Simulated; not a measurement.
Output of an unnamed-code run (abridged):

```
WARN the atoms were moved onto the symmetric positions of the space group found under crystal.symmetry.tolerance 1.0e-5 (fractional …
WARN dft: RAYON_NUM_THREADS=1 ignored (pool sized by the plan → 1); use --threads N
Pseudopotentials: kind: paw
Pseudopotential: Ba, paw, valence charge 10
Pseudopotential: Al, paw, valence charge 3
Pseudopotential: Si, paw, valence charge 4
Pseudopotential: H, paw, valence charge 1
Crystal: 4 atoms, lattice volume = 84.337 Å³
Basis set: ecut = 420.4159175005146 eV, 1607 PW (Γ), exchange–correlation on 60×60×72 points (8 copies of the dense FFT grid, shifted against one another)
Bands: 13, of which v1, the nominal top of the filled ones, is band 9 counted from 1 (8 counted from 0)
Symmetry: 6 space group operations
Space group: P3m1 (ITA 156), of the structure as read, at distance tolerance 4.4e-5 Å
k-points: 32 of 245 (time reversal used)
PAW frozen core: Ba, regenerated for the run's functional, and the local potential with it
PAW frozen core: Al, regenerated for the run's functional, and the local potential with it
PAW frozen core: Si, regenerated for the run's functional, and the local potential with it
Initial density: superposition of atomic densities (neutral atoms: chi_scale 0, normalization atom), corrected by the library's trained network
Initial wavefunctions: pseudopotential atomic-orbital guess
Eigensolver: davidson
Functional: x = pbesol(κ = 0.804, μ = 0.12345679012345678), c = pbesol(β = 0.046)
SCF iter   1: F=—  HF=-7026.204959 eV  |F-HF|=—  |Δ(HF+E_count)|=         —  Δρ=4.70e-3  dr2=2.70e-2  ethr=1.77e-3  ⟨swp⟩=7.6  Hψ=3184  notcnv=0
all-band conjugate gradients solve this SCF's bands
preconditioner: auto → Resta (q_TF=auto, 2.109 Å⁻¹)
SCF iter   2: F=—  HF=-7026.197981 eV  |F-HF|=—  |Δ(HF+E_count)|=   6.98e-3  Δρ=2.26e-3  dr2=5.98e-3  ethr=1.50e-4  ⟨swp⟩=2.2  Hψ=806  notcnv=0
SCF iter   3: F=—  HF=-7026.196570 eV  |F-HF|=—  |Δ(HF+E_count)|=   1.41e-3  Δρ=3.15e-4  dr2=1.07e-4  ethr=3.32e-5  ⟨swp⟩=2.9  Hψ=737  notcnv=0
SCF iter   4: F=—  HF=-7026.196573 eV  |F-HF|=—  |Δ(HF+E_count)|=   2.76e-6  Δρ=9.44e-5  dr2=1.60e-5  ethr=5.94e-7  ⟨swp⟩=2.5  Hψ=632  notcnv=0
SCF iter   5: F=—  HF=-7026.196547 eV  |F-HF|=—  |Δ(HF+E_count)|=   2.64e-5  Δρ=1.92e-5  dr2=4.49e-7  ethr=8.89e-8  ⟨swp⟩=2.4  Hψ=621  notcnv=0
SCF iter   6: F=-7026.196547 eV  HF=-7026.196547 eV  |F-HF|=3.01e-10  |Δ(HF+E_count)|=   1.36e-7  Δρ=4.42e-6  dr2=2.11e-8  ethr=5.56e-10  ⟨swp⟩=5.1  Hψ=2147  notcnv=0
SCF 1 converged in 6 iterations: F = -7026.196547 eV  dr2 = 2.11e-8
SCF converged after 6 iterations
Free energy (F): -7026.196547 eV
Harris-Foulkes:  -7026.196547 eV  (|F-HF|=3.01e-10)
Internal energy: -7026.196547 eV  (E = F + TS)
E sigma→0 (E₀):  -7026.196547 eV
Fermi energy:    7.154764 eV
--- Per-component energies (eV) ---
  E_band       = -39.904345
  E_kinetic    = 244.247601
  E_local      = -320.251322  (includes V_loc(G=0)·N_el)
  E_nonlocal   = 95.953982
  E_hartree    = 103.319457
  E_xc         = -269.542145
  E_vxc        = -222.870935  (∫ρ·V_xc dr)
  E_paw        = -6094.599045  (= ΣΔE_a)
  E_vpaw       = -43.621471  (= ΣTr[D̂ρ^β])
  E_aug_tail   = -0.001185  (compensation charges beyond the density's cutoff)
  E_ewald      = -785.526022
  E_core_change = 0.202133  (= ΣΔE_core)
  E_smearing   = -0.000000  (= −TS)
  E_closure    = -0.000000  (closes the sum)
  Σ components = -7026.196547   (vs F -7026.196547, Δ=0.00e0)
--- Forces (eV/Å), atoms counted from 1 ---
  atom   1  Ba    -0.00000000    -0.00000000    -0.13163757
  atom   2  Al     0.00000000     0.00000000     0.20023327
  atom   3  Si    -0.00000000     0.00000000     0.07840249
  atom   4  H     -0.00000000    -0.00000000    -0.14695596
  max |Σ_I F_I| component: 4.22e-5 eV/Å
--- Stress (GPa, compression-positive) ---
       -1.251688       0.000000      -0.000000
        0.000000      -1.251688      -0.000000
       -0.000000      -0.000000      -1.741193
  P = ⅓ Tr σ = -1.4149 GPa (-14.149 kbar)
  The stress holds the Pulay correction. Without it, at fixed plane waves, as pw.x and ABINIT print it: P = -1.4516 GPa
--- Band table (eV; the first three rows and the last of 32) ---
  k-point 0: bands = ["-20.3142", "-5.7011", "-5.3160", "-5.3160", "-1.8633", "2.7725", "6.1474", "6.4159", "6.4159", "8.1880", "9.9212", "9.9212", "11.0330"]
  k-point 1: bands = ["-20.3131", "-5.7945", "-5.3132", "-5.3132", "-1.5916", "2.4398", "6.3459", "6.5136", "6.5136", "8.3653", "9.3056", "9.3056", "10.3374"]
  k-point 2: bands = ["-20.3114", "-5.9313", "-5.3088", "-5.3088", "-1.0893", "1.8526", "6.7035", "6.7035", "6.7162", "8.6932", "8.7718", "8.7718", "9.5901"]
  k-point 31: bands = ["-20.2551", "-5.8956", "-5.6607", "-5.6295", "0.0266", "1.3011", "3.9240", "4.6285", "6.3520", "10.0106", "10.2530", "10.7582", "11.2006"]
```

The structure:

```
CELL_PARAMETERS angstrom
      4.31256     0.00000     0.00000
     -2.15628     3.73479     0.00000
      0.00000     0.00000     5.23624
ATOMIC_POSITIONS crystal
  Ba 0.00000 0.00000 0.00999
  Al 0.66667 0.33333 0.46525
  Si 0.33333 0.66667 0.54231
  H  0.66667 0.33333 0.13491
```

Problem. Write an input that gives this output.

Solution. Other spellings and defaults could give the same log, and not every line can be read from it. The input that was run (DFT, PBEsol, plane waves, default PAW files made with PBE):

Unnamed-code input:
```yaml
crystal:
  lattice:
    - [4.312559, 0.000000, 0.000000]
    - [-2.156279, 3.734785, 0.000000]
    - [0.000000, 0.000000, 5.236237]
  atoms:
    - { symbol: Ba, position: [0.000000, 0.000000, 0.009989] }
    - { symbol: Al, position: [0.666667, 0.333333, 0.465250] }
    - { symbol: Si, position: [0.333333, 0.666667, 0.542310] }
    - { symbol: H, position: [0.666667, 0.333333, 0.134910] }
basis:
  ecutwfc: 30.9 Ry
kpoints:
  mp_grid: { grid: [7, 7, 5] }
hamiltonian:
  xc: pbesol
  pseudopotentials: { kind: paw }
scf:
  occupations: { method: fermi_dirac, width: 0.0015 Ry }
output:
  forces: true
  eigenvalues: true
  stress: true
```

The starting cell comes from a database of computed structures (which also holds hypothetical and non-ambient phases and stackings), without a prior relaxation at this level. Its lattice was rescaled by up to half a per cent. One atom was moved a little off its site on purpose. The unnamed code's pressure includes its estimate of the finite-basis (Pulay) stress. Another mesh or the band path of this cell gives a smaller gap, so this value is not converged in the mesh.

The unnamed code is a program for electronic structure.
